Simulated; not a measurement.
Worked example: relaxation of cell and atoms of MgGeN2 (Pna2_1, 16 atoms in the cell).

Method: PBEsol, PAW files made with PBE (plane waves).

```yaml
crystal:
  lattice:
    - [5.40143, 0.00000, 0.00000]
    - [0.00000, 6.48931, 0.00000]
    - [0.00000, 0.00000, 5.08078]
  atoms:
    - { symbol: Mg, position: [0.58530, 0.87704, 0.99968] }
    - { symbol: Mg, position: [0.41470, 0.12296, 0.49968] }
    - { symbol: Mg, position: [0.91470, 0.37704, 0.49968] }
    - { symbol: Mg, position: [0.08530, 0.62296, 0.99968] }
    - { symbol: Ge, position: [0.07348, 0.12582, 0.00758] }
    - { symbol: Ge, position: [0.92652, 0.87418, 0.50758] }
    - { symbol: Ge, position: [0.42652, 0.62582, 0.50758] }
    - { symbol: Ge, position: [0.57348, 0.37418, 0.00758] }
    - { symbol: N, position: [0.60069, 0.85614, 0.40564] }
    - { symbol: N, position: [0.39931, 0.14386, 0.90564] }
    - { symbol: N, position: [0.89931, 0.35614, 0.90564] }
    - { symbol: N, position: [0.10069, 0.64386, 0.40564] }
    - { symbol: N, position: [0.55972, 0.39326, 0.36710] }
    - { symbol: N, position: [0.44028, 0.60674, 0.86710] }
    - { symbol: N, position: [0.94028, 0.89326, 0.86710] }
    - { symbol: N, position: [0.05972, 0.10674, 0.36710] }
```

Reference input (self-consistent single point, DFT, PBE, plane waves, PAW files): basis.ecutwfc = 420 eV; kpoints.mp_grid.grid = 3 3 3; hamiltonian.xc = pbe; hamiltonian.pseudopotentials = {kind: paw} (the program's default PAW files); scf.occupations.method = gaussian; scf.occupations.width = 0.01 eV. This run's input differs from it in these lines:

Input:
```diff
@@ -28,3 +28,3 @@
 hamiltonian:
-  xc: pbe
+  xc: pbesol
   pseudopotentials: { paw: { folder: ./paw }, kind: paw }
@@ -32,2 +32,4 @@
   occupations: { method: gaussian, width: 0.01 }
+relax:
+  cell: {}
 output:
```

The program printed (abridged):

```
   [... SCF lines of the steps left out ...]
relax step   1: F+E_penalty+E_count = -27700.39437515 eV  Δ(F+E_penalty+E_count) = +0.000e0 eV  max|allowed force component| = 2.907e-1 eV/Å  Δτ_max = 0.0000 Å  P = +10.966 GPa  Ω = 178.089 Å³  (9 SCF iters, dr2 threshold 1.00e-7 eV, accepted)
relax step   2: F+E_penalty+E_count = -27700.66220716 eV  Δ(F+E_penalty+E_count) = -2.678e-1 eV  max|allowed force component| = 1.288e-1 eV/Å  Δτ_max = 0.0036 Å  P = +4.455 GPa  Ω = 183.895 Å³  energy of the carried Pulay correction = -1.086e-2 eV  [...]
   [... lines left out ...]
relax step   6: F+E_penalty+E_count = -27700.74212261 eV  Δ(F+E_penalty+E_count) = +2.619e-4 eV  max|allowed force component| = 1.421e-3 eV/Å  Δτ_max = 0.0009 Å  P = +0.004 GPa  Ω = 188.695 Å³  energy of the carried Pulay correction = -4.221e-4 eV  [...]
relax step   7: F+E_penalty+E_count = -27700.74248040 eV  Δ(F+E_penalty+E_count) = -3.578e-4 eV  max|allowed force component| = 1.398e-3 eV/Å  Δτ_max = 0.0000 Å  P = +0.005 GPa  Ω = 188.695 Å³  stress off target by 9.49e-3 GPa  SCF on the basis [...]
basis re-selected at this cell: Δ(F+E_penalty+E_count) = -3.578e-4 eV, ΔP = +0.002 GPa vs the last step
the relaxation is at rest under the 4 symmetry operations that the run kept from its start: a minimum is not shown …
Stability not checked: this state was not tested for a lower state beside it, because too few of the mixer's solves of this state at the end of the SCF gave a …
Free energy (F): -27700.742480 eV
Internal energy: -27700.742480 eV  (E = F + TS)
   [... lines left out ...]
Fermi energy:    9.490614 eV
  cell:  # Å, volume = 188.6951 Å³
   [... lines left out ...]
    - { symbol: N, position: [0.5596414738328186, 0.39321080606423076, 0.3672764228836046] }
    - { symbol: N, position: [0.4403585261671816, 0.6067891939357691, 0.8672764228836045] }
    - { symbol: N, position: [0.9403585261671815, 0.8932108060642308, 0.8672764228836045] }
    - { symbol: N, position: [0.059641473832818585, 0.10678919393576915, 0.3672764228836046] }
```

The run converged.  The full log also holds: “iter 5 did not close the SCF: its close was put off for the readings that it lacked (scf_convergence_deferred on its scf_iter line)”. The full log also holds: “iter 4 did not close the SCF: its close was put off for the readings that it lacked (scf_convergence_deferred on its scf_iter line)”.

Summary of the result:
- Free energy E − TS (on the zero of these files) = -27700.7425 eV
- Top of the valence band (on the code's own zero) = 8.12 eV
- Gap on the k-point mesh = 2.74 eV
- Pressure = 0.01 GPa
- Largest force (vector length) = 0.002 eV/Å
- Final cell = a = 5.5012 Å, b = 6.6248 Å, c = 5.1776 Å, α = 90.00°, β = 90.00°, γ = 90.00°
- Final volume per atom = 11.79 Å³
- Relaxation steps = 7

The starting cell comes from a database of computed structures (which also holds hypothetical and non-ambient phases and stackings), without a prior relaxation at this level. Its lattice was rescaled by a random factor within 2.5 % of one. The relaxation keeps the symmetry of its start, so its end need not be a minimum. The program's pressure includes its estimate of the finite-basis (Pulay) stress.

Cost on one core of a shared machine: roughly 60 s.
